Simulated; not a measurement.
Reference: SnS2 (P-3m1), r2SCAN+D4 with spin-orbit coupling, rigid bands (plane waves, PAW); axes and stresses refer to this cell.

```
CELL_PARAMETERS angstrom
      3.66280     0.00000     0.00000
     -1.83140     3.17208     0.00000
      0.00000     0.00000     6.00743
ATOMIC_POSITIONS crystal
  Sn 0.00000 0.00000 0.00000
  S  0.33333 0.66667 0.24334
  S  0.66667 0.33333 0.75666
```

* **Seebeck coefficient, p-type 1e19 cm⁻³**: 530 μV/K
* **hole mass along x**: 3.9 mₑ
* **Seebeck coefficient, n-type 1e19 cm⁻³**: -371 μV/K

### Question
Change: hydrostatic pressure 10 GPa. What happens to Seebeck coefficient, p-type 1e19 cm⁻³, hole mass along x, Seebeck coefficient, n-type 1e19 cm⁻³?

### Answer
Seebeck coefficient, p-type 1e19 cm⁻³ falls to 373 μV/K; hole mass along x shrinks to 2.3 mₑ; Seebeck coefficient, n-type 1e19 cm⁻³ falls in size to -318 μV/K.

Masses are for dilute carriers at 300 K, harmonic means over directions unless an axis is named. Seebeck coefficients are for the stated density at 300 K, with one relaxation time for all states and whether or not that doping can be reached. Stresses and pressures are the targets of the relaxation.  The structure type is held under load, also where the real crystal would transform.
